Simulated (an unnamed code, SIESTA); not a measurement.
An unnamed-code input for a self-consistent single point of SnSe2 (P-3m1, 3 atoms in the cell) (DFT, PBE, plane waves, PAW files):

Unnamed-code input:
```yaml
crystal:
  lattice:
    - [3.76390900, 0.00000000, 0.00000000]
    - [-1.88195500, 3.25964100, 0.00000000]
    - [0.00000000, 0.00000000, 6.35421700]
  atoms:
    - { symbol: Sn, position: [0.00000000, 0.00000000, 0.00000000] }
    - { symbol: Se, position: [0.66666700, 0.33333300, 0.75710000] }
    - { symbol: Se, position: [0.33333300, 0.66666700, 0.24290000] }
basis:
  ecutwfc: 420.0
kpoints:
  mp_grid: { grid: [8, 8, 4] }
hamiltonian:
  xc: pbe
  pseudopotentials: { paw: { folder: ./paw }, kind: paw }
scf:
  occupations: { method: fixed }
output:
  forces: true
  eigenvalues: true
  stress: true
```

**Question.** Write the same calculation as an input for SIESTA.

**Answer.** One input that does it (others would too):

```
# files in the folder: Sn.psml Se.psml (PseudoDojo PBE standard)
SystemName  SnSe2
SystemLabel snse2

NumberOfAtoms                3
NumberOfSpecies              2
%block ChemicalSpeciesLabel
  1 50 Sn
  2 34 Se
%endblock ChemicalSpeciesLabel
LatticeConstant              1.0 Ang
%block LatticeVectors
     3.763909000    0.000000000    0.000000000
    -1.881955000    3.259641000    0.000000000
     0.000000000    0.000000000    6.354217000
%endblock LatticeVectors
AtomicCoordinatesFormat      ScaledCartesian
%block AtomicCoordinatesAndAtomicSpecies
     0.000000000    0.000000000    0.000000000  1
     1.881956215    1.086545913    4.810777691  2
    -0.000002215    2.173095087    1.543439309  2
%endblock AtomicCoordinatesAndAtomicSpecies

XC.functional                GGA
XC.authors                   PBE
PAO.BasisSize                DZP
PAO.EnergyShift              0.005 Ry
MeshCutoff                   350 Ry
%block kgrid.MonkhorstPack
    8   0   0  0.0
    0   8   0  0.0
    0   0   4  0.0
%endblock kgrid.MonkhorstPack
OccupationFunction           FD
ElectronicTemperature        10 K

MaxSCFIterations             150
SCF.Mixer.Method             Broyden
SCF.Mixer.Weight             0.1
SCF.Mixer.History            6
SCF.DM.Tolerance             1.0E-05
Diag.ParallelOverK           true
WriteForces                  true
```

Basis settings and potentials, where a program has them, do not carry over. This input uses DFT, GGA PBE, numerical atomic orbitals DZP, PseudoDojo PBE standard norm-conserving potentials (rewritten from UPF to PSML).

The starting cell comes from a database of computed structures (which also holds hypothetical and non-ambient phases and stackings), without a prior relaxation at this level. Its lattice was rescaled by a random factor within 2.5 % of one.
